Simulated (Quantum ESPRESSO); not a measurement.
Troubleshooting Quantum ESPRESSO: a failed run on Zn3SbN3 (Cm, 7 atoms in the cell). The aim is a self-consistent single point with DFT, PBEsol, plane waves, GBRV 1.5 ultrasoft (PBESOL) pseudopotentials.

Cell that was meant: a = 4.7221 Å, b = 4.7221 Å, c = 5.5766 Å, α = 114.48°, β = 114.48°, γ = 88.10°.

Part of the input:

```fortran
/
&SYSTEM
    ibrav = 0,
    nat = 6,
    ntyp = 3,
    ecutwfc = 50,
    ecutrho = 250,
```

Output, abridged:

```
     Self-consistent Calculation

     iteration #  1     ecut=    50.00 Ry     beta= 0.70

     WARNING: integrated charge=    84.30000000, expected=    85.00000000

 %%%%%%%%%%%%%%%%%%%%%%%%%%%%%%%%%%%%%%%%%%%%%%%%%%%%%%%%%%%%%%%%%%%%%%%%%%%%%%
     Error in routine electrons (1):
     charge is wrong: smearing is needed
 %%%%%%%%%%%%%%%%%%%%%%%%%%%%%%%%%%%%%%%%%%%%%%%%%%%%%%%%%%%%%%%%%%%%%%%%%%%%%%

     stopping ...
```

### Question
Read the log: what does the program object to, and what is the fix?

### Answer
The fault is an atom count that does not match the list of atoms; the program ignores the last N atom in the list and goes on. What it objects to is the charge: without that atom the cell has 85 electrons, an odd number, which the input's fixed occupations (two electrons per band) cannot hold. The smearing that the message asks for would only hide the missing atom. To fix it, make the count match the list. The program stopped with an error at about iteration 1.

An input that runs soundly differs in these lines (not the only fix; some lines may just follow from the change or write a value another way):
```diff
-    nat = 6,
+    nat = 7,
```

With that input, the run converged in 12 iterations: free energy E − TS -22157.8573 eV; top of the valence band (on the code's own zero) 9.39 eV; gap on the k-point mesh 1.94 eV; pressure -1.49 GPa; largest force (vector length) 0.207 eV/Å (DFT, PBEsol, plane waves, GBRV 1.5 ultrasoft (PBESOL) pseudopotentials).

On the sound input: the starting cell comes from a database of computed structures (which also holds hypothetical and non-ambient phases and stackings), without a prior relaxation at this level. Spin-orbit coupling is off. The shifted mesh does not hold Γ, so a gap read on it misses any band edge there.
